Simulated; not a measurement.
CdSe with two functionals, biaxial strain +0.57 %, plane normal [110], relaxed out of plane

The parent structure is CdSe in the zinc blende structure (space group F-43m, No. 216; a = 6.196 Å). Axes: x, y, z lie along the cube axes.

(Cell as relaxed with PBE.)

Levels (PAW, earlier PAW set): PBE (420 eV, no SOC); r2SCAN (500 eV, spin-orbit coupling left out).

Each level relaxes its own structure.

```json
[
 {"base": "volume per atom", "PBE": "29.74 Å³", "r2SCAN": "28.84 Å³"},
 {"base": "lattice parameter a", "PBE": "6.196 Å", "r2SCAN": "6.133 Å"},
 {"base": "band gap", "PBE": "0.49 eV", "r2SCAN": "1.03 eV"}
]
```

Now apply this change: tensile biaxial strain of 0.57 % in the plane normal to [110], as in epitaxy on a mismatched substrate; the out-of-plane cell vector and the atoms relax.

```tsv
quantity	PBE	r2SCAN
electron mass (principal values)	0.050, 0.052, 0.052 mₑ (at Γ)	0.092 mₑ (at Γ)
shift of the gap caused by the change	-0.04 eV	-0.04 eV
shortest interatomic distance	2.687 Å	2.660 Å
band gap	0.45 eV	0.99 eV
```

PBE's shortest interatomic distance lies 0.027 Å above r2SCAN's (1.0 %); PBE's band gap lies 0.54 eV below r2SCAN's; the two agree on the shift of the gap caused by the change. Neither level is exact; r2SCAN is the comparison here, not a measurement.

A biaxial case was relaxed in a doubled cell and then solved in the primitive one. Masses are band curvatures over ±0.01 Å⁻¹ around the edge. One number stands for values within 4 % of each other. No phonon test of stability was made.
